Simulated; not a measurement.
Consider ZrB2 (space group P6/mmm, No. 191; a = 3.1714 Å, c = 3.5418 Å; relaxed with 0.1 eV smearing). Axes: x lies along a and z along c of the hexagonal cell.

Calculations: PBE, scalar-relativistic without spin-orbit coupling.

Strains are applied to the cell and any free atomic positions relax.

One change was made to it. Results:

```csv
quantity,base,after
"pressure (mean of the normal stresses, compression positive)",0.0 GPa,0.4 GPa
energy relative to the base (free energy F),0 meV/atom,+9.4 meV/atom
shortest interatomic distance,1.831 Å,1.831 Å
```

Q: What was done to the base?
A. tensor shear ε_xz = +0.86 %
B. tensor shear ε_xz = +1.71 %
C. tensor shear ε_xz = +0.57 %
D. tensor shear ε_xz = +1.14 %
E. tensor shear ε_xz = +1.43 %

A: B, tensor shear ε_xz = +1.71 %. For comparison, the energy relative to the base in the other runs: tensor shear ε_xz = +0.86 % gives +2.4 meV/atom; tensor shear ε_xz = +0.57 % gives +1.0 meV/atom; tensor shear ε_xz = +1.14 % gives +4.2 meV/atom; tensor shear ε_xz = +1.43 % gives +6.6 meV/atom.

Whether these cells are dynamically stable was not tested. The final runs are not spin-polarised.
